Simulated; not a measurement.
Partial pair distribution functions of a relaxed model of amorphous Si₄₈O₉₄, broadened by 0.06 Å; density 2.13 g/cm³. Level of theory: PBE, scalar-relativistic without spin-orbit coupling (plane waves to 420 eV, PAW). The usual formal charges leave 4 electrons over, so the level spacing at the Fermi energy parts defect or band states and needn't be the band gap.

The cell was made by melting and quenching with the CHGNet potential and then relaxed with DFT. O atoms were pushed apart under 1.9 Å during the dynamics, to hinder bonds among them. The hot cell started wider than the set density and was brought back towards it in steps. It is the lowest in DFT energy of 4 quenches. It is a model cell: composition and starting density were chosen by hand, and all elements were melted together. No dispersion term was used. A short ab initio anneal came between quench and relaxation. Its density started from a set value of 2.22 and ended at 2.13 g/cm³. Cooling (nominally 590 K/ps over its main leg) ran many orders faster than in experiment, which tends to leave more defects and strain. Values belong to this one cell and scatter from quench to quench. Volume and shape were free in the relaxation.

```tsv
r (Å)	g Si-O	g Si-Si	g O-O
1.35	0.00	0.00	0.00
1.45	0.33	0.00	0.00
1.55	7.93	0.00	0.00
1.65	15.73	0.00	0.00
1.75	3.18	0.00	0.00
1.85	0.55	0.00	0.00
1.95	0.08	0.00	0.00
2.05	0.00	0.00	0.00
2.15	0.00	0.00	0.00
2.25	0.00	0.00	0.00
2.35	0.00	0.00	0.02
2.45	0.00	0.00	0.49
2.55	0.00	0.00	3.19
2.65	0.00	0.09	6.99
2.75	0.00	0.57	4.32
2.85	0.02	1.78	1.03
2.95	0.16	3.46	0.33
3.05	0.25	4.46	0.37
3.15	0.41	3.89	0.42
3.25	0.84	1.76	0.49
3.35	0.86	0.20	0.55
3.45	1.14	0.01	0.42
3.55	1.15	0.03	0.43
3.65	1.07	0.08	0.57
3.75	1.36	0.08	0.52
3.85	1.42	0.17	0.50
3.95	1.62	0.26	0.54
4.05	1.95	0.41	0.60
4.15	2.00	0.38	0.72
4.25	1.81	0.44	0.91
4.35	1.34	0.96	1.03
4.45	0.81	1.18	1.17
4.55	0.51	0.91	1.26
4.65	0.52	1.30	1.10
4.75	0.56	1.37	1.28
4.85	0.75	1.46	1.41
4.95	0.78	1.57	1.36
5.05	0.71	1.60	1.44
5.15	0.67	1.71	1.44
5.25	0.72	1.26	1.36
5.35	0.78	1.15	1.05
5.45	0.85	0.93	0.94
5.55	0.91	0.97	0.89
5.65	1.02	1.11	0.79
5.75	1.21	1.24	0.79
5.85	1.25	0.95	0.76
5.95	1.27	0.75	0.79
```

Within 2.00 Å each Si has 3.96 O neighbours on average.
